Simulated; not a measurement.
# LaAlO₃ (R-3c, No. 167): properties by level of theory

```csv
level (code),lattice constant a (Å),lattice parameter c (Å)
LDA,5.301,12.934
PBE,___,13.193
PBE-D3(BJ),5.372,13.098
r²SCAN+rVV10,5.352,13.075
```

### Question
Fill in the missing entries.

### Answer

- PBE, lattice constant a (Å): 5.412

The program's density-functional and Hartree–Fock values are scalar-relativistic unless marked +SOC, with PAW data made under PBE.

The computed numbers hold no vibrational or temperature effects.
